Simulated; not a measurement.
Start of a relaxation of monoclinic ZrO2 with two Al and one O vacancy, 48 sites, prepared with a machine-learned potential:

```
CELL_PARAMETERS angstrom
     10.37868     0.00000     0.00000
      0.00000    10.48354     0.00000
     -0.90354     0.00000     5.30241
ATOMIC_POSITIONS crystal
  Al 0.14096 0.21403 0.71835
  Zr 0.13927 0.72548 0.70771
  Zr 0.64225 0.22749 0.70992
  Zr 0.63353 0.73400 0.69795
  Zr 0.36135 0.26980 0.28922
  Zr 0.35694 0.77047 0.29022
  Al 0.87857 0.26596 0.26903
  Zr 0.86030 0.77483 0.28675
  Zr 0.35452 0.47373 0.77703
  Zr 0.36185 0.97938 0.81069
  Zr 0.84841 0.48423 0.77972
  Zr 0.87454 0.98563 0.80290
  Zr 0.13564 0.03782 0.24765
  Zr 0.12526 0.51179 0.19119
  Zr 0.64402 0.02520 0.21534
  Zr 0.63320 0.51922 0.19003
  O  0.04378 0.10552 0.88354
  O  0.02885 0.57076 0.81895
  O  0.53905 0.08820 0.85501
  O  0.52602 0.59194 0.85075
  O  0.46115 0.41289 0.14068
  O  0.47342 0.91042 0.15489
  O  0.95584 0.39471 0.11356
  O  0.96951 0.92409 0.17171
  O  0.46769 0.33820 0.64021
  O  0.46491 0.83987 0.64825
  O  0.96672 0.83474 0.65712
  O  0.02802 0.18920 0.41561
  O  0.02840 0.65949 0.33426
  O  0.53973 0.16973 0.35035
  O  0.52709 0.66125 0.34595
  O  0.21495 0.34433 0.93214
  O  0.22522 0.86365 0.98042
  O  0.70277 0.38967 0.93298
  O  0.73199 0.88000 0.97115
  O  0.28926 0.10788 0.08338
  O  0.26509 0.61679 0.02011
  O  0.78563 0.14940 0.05027
  O  0.77294 0.63217 0.00602
  O  0.26556 0.13131 0.57292
  O  0.27266 0.62541 0.52166
  O  0.77332 0.10978 0.54416
  O  0.76608 0.61924 0.50475
  O  0.22643 0.38487 0.44878
  O  0.22362 0.88300 0.48407
  O  0.78173 0.36276 0.46381
  O  0.72443 0.87282 0.46895
```

The numbers are results of PBE (plane waves to 420 eV, PAW), not measurements. No spin–orbit coupling. Its k-point mesh 2×2×4, Fermi–Dirac width 0.01 eV.

Held fixed: nothing of the cell; free forces relaxed under 0.03 eV/Å.

Problem. What does it relax into, and how much energy is released?

Solution. The energy falls by 0.577 eV, and the end has space group P1.

```
CELL_PARAMETERS angstrom
     10.38427    -0.11636    -0.02943
     -0.11753    10.40394    -0.24598
     -0.91907    -0.11428     5.30666
ATOMIC_POSITIONS crystal
  Al 0.14432 0.20282 0.74243
  Zr 0.13558 0.72432 0.70319
  Zr 0.63914 0.22465 0.72817
  Zr 0.63128 0.73467 0.69214
  Zr 0.37185 0.27450 0.27926
  Zr 0.35620 0.77396 0.28566
  Al 0.89082 0.26592 0.27121
  Zr 0.86363 0.77476 0.28648
  Zr 0.35035 0.47413 0.75807
  Zr 0.36068 0.97824 0.81008
  Zr 0.84928 0.48444 0.78262
  Zr 0.86928 0.98328 0.80659
  Zr 0.13708 0.03515 0.25269
  Zr 0.13100 0.51243 0.18296
  Zr 0.64506 0.02404 0.22667
  Zr 0.62640 0.53029 0.16961
  O  0.03758 0.10385 0.89757
  O  0.02826 0.57234 0.81823
  O  0.53266 0.09664 0.87951
  O  0.52024 0.60102 0.84819
  O  0.46416 0.40867 0.11390
  O  0.47166 0.90926 0.14979
  O  0.96263 0.39094 0.10398
  O  0.96838 0.92193 0.17274
  O  0.47473 0.34809 0.62787
  O  0.46754 0.84701 0.64085
  O  0.96766 0.83538 0.65852
  O  0.03286 0.18497 0.42830
  O  0.02534 0.65686 0.32997
  O  0.53643 0.16250 0.36873
  O  0.51919 0.66042 0.34660
  O  0.21325 0.35193 0.91071
  O  0.22418 0.86553 0.98057
  O  0.70650 0.39061 0.94491
  O  0.72768 0.88232 0.97207
  O  0.28041 0.11579 0.07332
  O  0.26663 0.61932 0.01111
  O  0.78473 0.14673 0.06719
  O  0.76938 0.63827 0.00038
  O  0.26596 0.12587 0.57888
  O  0.26774 0.62563 0.51406
  O  0.76405 0.10416 0.56712
  O  0.75864 0.61196 0.50061
  O  0.23585 0.38621 0.42104
  O  0.22279 0.88099 0.48214
  O  0.80746 0.35180 0.49615
  O  0.72598 0.86853 0.46726
```
